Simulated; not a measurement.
Worked example: dielectric-response calculation of GaN (F-43m, 2 atoms in the cell).

Method of the run: PBE (plane waves, PAW).

```
CELL_PARAMETERS angstrom
      0.00000     2.24870     2.24870
      2.24870     0.00000     2.24870
      2.24870     2.24870     0.00000
ATOMIC_POSITIONS crystal
  Ga 0.00000 0.00000 0.00000
  N  0.25000 0.25000 0.25000
```

Reference input (self-consistent single point, DFT, PBE, plane waves, default PAW files): basis.ecutwfc = 420 eV; kpoints.mp_grid.grid = 9 9 9; hamiltonian.xc = pbe; hamiltonian.pseudopotentials = {kind: paw} (the program's default PAW files); scf.occupations.method = fermi_dirac; scf.occupations.width = 0.02 eV. This run's input differs from it in these lines:

Input:
```diff
@@ -11,3 +11,3 @@
 kpoints:
-  mp_grid: { grid: [9, 9, 9] }
+  mp_grid: { grid: [15, 15, 15] }
 hamiltonian:
@@ -16,7 +16,4 @@
 scf:
-  occupations: { method: fermi_dirac, width: 0.02 eV }
-output:
-  forces: true
-  eigenvalues: true
-  stress: true
+  occupations: { method: fixed }
+dielectric: {}
```

The program printed (abridged):

```
SCF iter   1: F=—  HF=-4167.892769 eV  |F-HF|=—  |Δ(HF+E_count)|=         —  Δρ=6.31e-4  dr2=2.93e-5  ethr=1.77e-3  ⟨swp⟩=4.3  Hψ=30672  notcnv=0  defer=801
all-band conjugate gradients solve this SCF's bands
preconditioner: auto → none
SCF iter   2: F=—  HF=-4167.893068 eV  |F-HF|=—  |Δ(HF+E_count)|=   2.99e-4  Δρ=3.34e-4  dr2=7.61e-6  ethr=1.63e-7  ⟨swp⟩=2.8  Hψ=16922  notcnv=0  defer=1019
   [... lines left out ...]
SCF iter   5: F=—  HF=-4167.893119 eV  |F-HF|=—  |Δ(HF+E_count)|=   1.51e-8  Δρ=1.39e-5  dr2=3.56e-8  ethr=4.26e-10  ⟨swp⟩=2.0  Hψ=11264  notcnv=0
SCF iter   6: F=—  HF=-4167.893119 eV  |F-HF|=—  |Δ(HF+E_count)|=   3.90e-9  Δρ=8.05e-6  dr2=1.34e-8  ethr=1.98e-10  ⟨swp⟩=2.1  Hψ=10138  notcnv=0
SCF iter   7: F=—  HF=-4167.893119 eV  |F-HF|=—  |Δ(HF+E_count)|=   3.38e-9  Δρ=1.90e-6  dr2=7.38e-10  ethr=7.43e-11  ⟨swp⟩=2.0  Hψ=7630  notcnv=0
SCF iter   8: F=-4167.893119 eV  HF=-4167.893119 eV  |F-HF|=7.28e-12  |Δ(HF+E_count)|=  1.51e-10  Δρ=2.22e-7  dr2=1.01e-11  ethr=1.00e-12  ⟨swp⟩=3.0  Hψ=25149  notcnv=0
SCF 1 converged in 8 iterations: F = -4167.893119 eV  dr2 = 1.01e-11
DFPT response loops at Γ: preconditioner auto → none (the input reference at scf.mixing.eps_inf says where Resta's filter doesn't serve); β = 0.50 …
── the response to a field inside a basis, on 16×16×16 k-points: an SCF that follows is theirs, and a resumed run solves both again ──
Crystal: 2 atoms, lattice volume = 22.742 Å³
Bands: 10, of which v1, the nominal top of the filled ones, is band 9 counted from 1 (8 counted from 0)
k-points: 408 of 4096 (irreducible under 6 space group operations, time reversal used)
Initial density: handed on by an earlier stage of this run
Initial wavefunctions: pseudopotential atomic-orbital guess (no wavefunctions were taken with the density)
Eigensolver: Dense (408 Hₖ)
   [... lines left out ...]
Free energy (F): -4167.893119 eV
Fermi energy:    9.747301 eV
   [... lines left out ...]
         0.00000    0.00000    2.66831
    site 1:
        -2.66831   -0.00000   -0.00000
        -0.00000   -2.66831   -0.00000
        -0.00000   -0.00000   -2.66831
  Z* charge neutrality: 4.135e-4 e pre-enforcement
  solved inside a basis spanned on kpoints, on 16×16×16 k-points, its susceptibility summed on 20×20×20 …
```

The ground state converged in 8 iterations; with the second self-consistent run, made for the response to a field, the total is 12.

Summary of the result:
* **Free energy E − TS (on the zero of these files)**: -4167.8931 eV
* **Top of the valence band (on the code's own zero)**: 9.75 eV
* **Gap on the k-point mesh**: 1.76 eV
* **ε∞ at this k-point mesh, which may be far from converged in small-gap cells (xx, yy, zz)**: 5.93, 5.93, 5.93
* **Born charges at this mesh (mean of the diagonal, e)**: Ga 2.67, N -2.67

The starting cell has typed, rounded lattice constants, without a prior relaxation at this level. Its lattice was rescaled by up to half a per cent.

Cost on one core of a shared machine: roughly 2 min.
